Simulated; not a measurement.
Start of a relaxation of MoSe2 on MoSe2 (MoSe2 trigonal-prismatic (1H)):

```
CELL_PARAMETERS angstrom
      3.28228     0.00000     0.00000
     -1.64114     2.84254     0.00000
      0.00000     0.00000    27.78000
ATOMIC_POSITIONS crystal
  Se 0.66667 0.33333 0.32397
  Mo 0.33333 0.66667 0.38409
  Se 0.66667 0.33333 0.44420
  Se 0.00000 0.00000 0.55580
  Mo 0.66667 0.33333 0.61591
  Se 0.00000 0.00000 0.67603
```

Method: PBE (plane waves to 420 eV, PAW). Spin–orbit coupling is left out; the runs are not spin-polarised. Its k-point mesh 12×12×1, Fermi–Dirac width 0.01 eV. A dipole correction is on.

Without a dispersion term the force test is met over a range of spacings. Held fixed: the whole cell; free forces relaxed under 0.012 eV/Å.

Task: What does it relax into, and how much energy is released?

Result: The energy falls by 0.058 eV, and the end has space group P3m1, which the start had and the run cannot lower; the largest move of an atom within the cell is 0.651 Å (Se1).

```
CELL_PARAMETERS angstrom
      3.28228     0.00000     0.00000
     -1.64114     2.84254     0.00000
      0.00000     0.00000    27.78000
ATOMIC_POSITIONS crystal
  Se 0.66667 0.33333 0.30053
  Mo 0.33333 0.66667 0.36108
  Se 0.66667 0.33333 0.42164
  Se 0.00000 0.00000 0.57836
  Mo 0.66667 0.33333 0.63892
  Se 0.00000 0.00000 0.69947
```
